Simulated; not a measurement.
One structure in several materials: (10-10) film, 6 layers, bare, biaxial strain -1.5 %

These are PBE (plane waves to 420 eV, PAW) values and carry that method's errors.

Model cells with vacuum, each cut from its own PBE crystal and relaxed in the symmetry of the start; in-plane lattice held, smallest surface cell. Spin was allowed only where a name says so.

Scalar-relativistic, no spin-orbit coupling.

| material | gap (eV) |
|---|---|
| BN (wurtzite, the less common polytype) | … |
| AlN (wurtzite) | 2.77 |
| GaN (wurtzite) | … |
| SiC (wurtzite, 2H) | 1.52 |

Complete the blanks.


- BN (wurtzite, the less common polytype), gap (eV): 3.76
- GaN (wurtzite), gap (eV): 1.52
